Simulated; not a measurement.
**Effect of tensor shear ε_xy = +2.00 % on InAs**

Base system: InAs in the zinc blende structure (space group F-43m, No. 216; a = 6.110 Å). Axes: x, y, z lie along the cube axes.

Modification: a pure shear with ε_xy = ε_yx = 0.0200, atoms relaxed at fixed cell.

All numbers come from r2SCAN (PAW; 500 eV plane waves; no SOC). Γ-centred 9×9×9 mesh, Fermi–Dirac width 0.05 eV.

```json
[
 {"quantity": "volume per atom", "base": "28.51 Å³", "changed": "28.49 Å³", "shift": "-0.011 Å³"},
 {"quantity": "space group", "base": "F-43m (No. 216)", "changed": "Imm2 (No. 44)", "shift": "–"},
 {"quantity": "shortest interatomic distance", "base": "2.646 Å", "changed": "2.634 Å", "shift": "-0.012 Å"},
 {"quantity": "energy relative to the base (free energy F)", "base": "0 meV/atom", "changed": "+5.4 meV/atom", "shift": "+5.4 meV/atom"},
 {"quantity": "band gap", "base": "0.08 eV", "changed": "zero", "shift": "–"},
 {"quantity": "valley order (the lowest conduction-band minima on the path, energy above the VBM, named in the base's zone)", "base": "Γ 0.08 eV; L along ⟨111⟩ 1.25 eV", "changed": "Γ 0.03 eV; L along [1-1-1] 0.97 eV; L along [111] 1.31 eV", "shift": "–"},
 {"quantity": "largest internal atomic displacement", "base": "–", "changed": "0.020 Å", "shift": "–"},
 {"quantity": "stress (xx, yy, zz, yz, xz, xy; compression positive) (rough)", "base": "–", "changed": "(0.0, 0.0, 0.0, 0.0, 0.0, -1.5) GPa", "shift": "–"}
]
```

Cost of the whole job for the changed cell (relaxation, final SCF and bands): very roughly 90 core-seconds.

Without a gap, meshes like the base's 9×9×9 leave anisotropic stresses uncertain by several tenths of a GPa, and small strain energies with them. The cells carry an imposed strain or load. No phonon test of stability was made. All final runs are without spin polarisation. Gaps under 0.05 eV, about the width of the smearing, are given as zero. The zero or small gap of InAs can change with the level of theory.
